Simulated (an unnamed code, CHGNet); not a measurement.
For Ta2Se (P4/nmm, No. 129), the machine-learned potential CHGNet-r²SCAN (trained on r²SCAN data) gives:

- lattice constant a: 3.341 Å
- lattice parameter c: 10.536 Å

Problem. What does PBE in the unnamed code (PAW) give for the same quantities?

Solution. 
- lattice constant a: 3.390 Å (goes up by 1.5 %)
- lattice parameter c: 10.630 Å (increases by 0.9 %)

Changes are worked out from the printed values.

Unless a cell is named, each level is at its own relaxed cell (CHGNet-r²SCAN 19.60, PBE 20.35 Å³/atom).

Levels without +SOC leave out spin–orbit coupling, which shifts energies and cells of such heavy elements.

Caveats: for a layered or molecular solid the relaxed cell lies over 5 % above the published volume, where the minimum can be shallow (PBE); the cell comes from a level without a dispersion term, which matters for the spacing of layers, chains or molecules (PBE). The unnamed code's density-functional and Hartree–Fock values are scalar-relativistic unless marked +SOC, with PAW data made under PBE.

The unnamed code is a first-principles code.
